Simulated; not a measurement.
Output of an unnamed-code run (abridged):

```
WARN dft: RAYON_NUM_THREADS=1 ignored (pool sized by the plan → 1); use --threads N
Pseudopotentials: kind: paw
Pseudopotential: In, paw, valence charge 13
Pseudopotential: Pd, paw, valence charge 18
Crystal: 2 atoms, lattice volume = 34.638 Å³
Basis set: ecut = 420 eV, 691 PW (Γ), exchange–correlation on 48×48×48 points (8 copies of the dense FFT grid, shifted against one another)
Bands: 20, of which v1, the nominal top of the filled ones, is band 16 counted from 1 (15 counted from 0)
Symmetry: 8 space group operations
Space group: P4mm (ITA 99), of the structure as read, at distance tolerance 3.3e-5 Å
k-points: 126 of 1000 (time reversal used)
Initial density: superposition of atomic densities (neutral atoms: chi_scale 0, normalization atom), corrected by the library's trained network
Initial wavefunctions: pseudopotential atomic-orbital guess
Eigensolver: davidson
Functional: x = pbe(κ = 0.804, μ = 0.2195149727645171), c = pbe(β = 0.06672455060314922)
SCF iter   1: F=—  HF=-12571.642509 eV  |F-HF|=—  |Δ(HF+E_count)|=         —  Δρ=1.53e-3  dr2=7.36e-4  ethr=1.77e-3  ⟨swp⟩=5.7  Hψ=11281  notcnv=0
all-band conjugate gradients solve this SCF's bands
preconditioner: auto → none
SCF iter   2: F=—  HF=-12571.643020 eV  |F-HF|=—  |Δ(HF+E_count)|=   5.11e-4  Δρ=9.90e-4  dr2=3.78e-4  ethr=2.38e-6  ⟨swp⟩=2.7  Hψ=5085  notcnv=0
SCF iter   3: F=—  HF=-12571.643008 eV  |F-HF|=—  |Δ(HF+E_count)|=   1.23e-5  Δρ=2.59e-4  dr2=1.37e-5  ethr=1.22e-6  ⟨swp⟩=2.0  Hψ=3228  notcnv=0
SCF iter   4: F=—  HF=-12571.643012 eV  |F-HF|=—  |Δ(HF+E_count)|=   4.54e-6  Δρ=4.78e-5  dr2=4.25e-7  ethr=4.43e-8  ⟨swp⟩=2.3  Hψ=4249  notcnv=0
iter 5 did not close the SCF: its close was put off for the readings that it lacked (scf_convergence_deferred on its scf_iter line)
SCF iter   5: F=-12571.643012 eV  HF=-12571.643012 eV  |F-HF|=6.18e-10  |Δ(HF+E_count)|=   4.15e-8  Δρ=8.54e-6  dr2=1.34e-8  ethr=1.37e-9  ⟨swp⟩=2.1  Hψ=3309  notcnv=0
SCF iter   6: F=-12571.643012 eV  HF=-12571.643012 eV  |F-HF|=3.91e-9  |Δ(HF+E_count)|=   6.75e-9  Δρ=3.69e-6  dr2=5.27e-9  ethr=4.34e-11  ⟨swp⟩=2.8  Hψ=9660  notcnv=0
SCF 1 converged in 6 iterations: F = -12571.643012 eV  dr2 = 5.27e-9
SCF converged after 6 iterations
Free energy (F): -12571.643012 eV
Harris-Foulkes:  -12571.643012 eV  (|F-HF|=3.91e-9)
Internal energy: -12571.637832 eV  (E = F + TS)
E sigma→0 (E₀):  -12571.640422 eV
Entropy (-TS):   -0.005180 eV (-2.590 meV/atom)
Fermi energy:    17.131352 eV
--- Per-component energies (eV) ---
  E_band       = -137.866667
  E_kinetic    = 760.968508
  E_local      = -2879.576648  (includes V_loc(G=0)·N_el)
  E_nonlocal   = 585.154499
  E_hartree    = 1172.317115
  E_xc         = -385.145132
  E_vxc        = -312.685606  (∫ρ·V_xc dr)
  E_paw        = -7907.417652  (= ΣΔE_a)
  E_vpaw       = -636.363583  (= ΣTr[D̂ρ^β])
  E_aug_tail   = 0.000225  (compensation charges beyond the density's cutoff)
  E_ewald      = -3917.938747
  E_smearing   = -0.005180  (= −TS)
  E_closure    = 0.000000  (closes the sum)
  Σ components = -12571.643012   (vs F -12571.643012, Δ=0.00e0)
--- Forces (eV/Å), atoms counted from 1 ---
  atom   1  In     0.00000000     0.00000000    -0.22185133
  atom   2  Pd    -0.00000000     0.00000000     0.22196451
  max |Σ_I F_I| component: 1.13e-4 eV/Å
--- Stress (GPa, compression-positive) ---
        5.573444       0.000000       0.000000
        0.000000       5.573444       0.000000
        0.000000       0.000000       5.452461
  P = ⅓ Tr σ = 5.5331 GPa (55.331 kbar)
  The stress holds the Pulay correction. Without it, at fixed plane waves, as pw.x and ABINIT print it: P = 5.4519 GPa
--- Band table (eV; the first three rows and the last of 126) ---
  k-point 0: bands = ["-67.5698", "-33.3176", "-33.3176", "-33.3167", "2.0065", "2.0067", "2.4288", "2.4295", "2.4295", "6.8422", "13.1131", "13.1154", "14.6855", "14.6855", "14.6856", "21.2426", "21.2426", "21.2550", "26.5475", "27.6381"]
  k-point 1: bands = ["-67.5697", "-33.3199", "-33.3174", "-33.3174", "2.0122", "2.0413", "2.4190", "2.4190", "2.4320", "7.0029", "13.1165", "13.1398", "14.5658", "14.5658", "14.6782", "20.1999", "21.5631", "21.5631", "26.9154", "27.5859"]
  k-point 2: bands = ["-67.5692", "-33.3283", "-33.3168", "-33.3168", "2.0273", "2.1319", "2.3917", "2.3917", "2.4404", "7.4827", "13.1196", "13.1479", "14.2834", "14.2834", "14.6588", "18.3373", "22.4467", "22.4467", "27.0423", "27.4146"]
  k-point 125: bands = ["-67.5650", "-33.3451", "-33.3451", "-33.3442", "2.1500", "2.1502", "2.1502", "2.6484", "2.6489", "12.0489", "12.0548", "12.0548", "15.3079", "15.3089", "16.9779", "20.7638", "20.7638", "20.8062", "21.4414", "21.4815"]
```

The structure:

```xyz
2
Lattice="3.2597 0.0000 0.0000 0.0000 3.2597 0.0000 0.0000 0.0000 3.2597" Properties=species:S:1:pos:R:3 pbc="T T T"
In     1.6299     1.6299     1.6799
Pd     0.0000     0.0000     0.0000
```

Task: What input produced this log?

Result: Other spellings and defaults could give the same log, and not every line can be read from it. The input that was run (DFT, PBE, plane waves, default PAW files):

Unnamed-code input:
```yaml
# PdIn
crystal:
  lattice:
    - [3.25975000, 0.00000000, 0.00000000]
    - [0.00000000, 3.25975000, 0.00000000]
    - [0.00000000, 0.00000000, 3.25975000]
  atoms:
    - { symbol: In, position_ang: [1.62987500, 1.62987500, 1.67987631] }
    - { symbol: Pd, position_ang: [0.00000000, 0.00000000, 0.00000000] }
basis:
  ecutwfc: 420.0
kpoints:
  mp_grid: { grid: [10, 10, 10] }
hamiltonian:
  xc: pbe
  pseudopotentials: { kind: paw }
scf:
  occupations: { method: gaussian, width: 0.1 }
output:
  forces: true
  eigenvalues: true
  stress: true
```

The starting cell has typed, rounded lattice constants, without a prior relaxation at this level. Its lattice was rescaled by up to half a per cent. One atom was moved a little off its site on purpose. Spin polarisation is off. With a pressure of about 6 GPa the cell is away from its equilibrium volume at this level. The unnamed code's pressure includes its estimate of the finite-basis (Pulay) stress.

The unnamed code is an electronic-structure program.
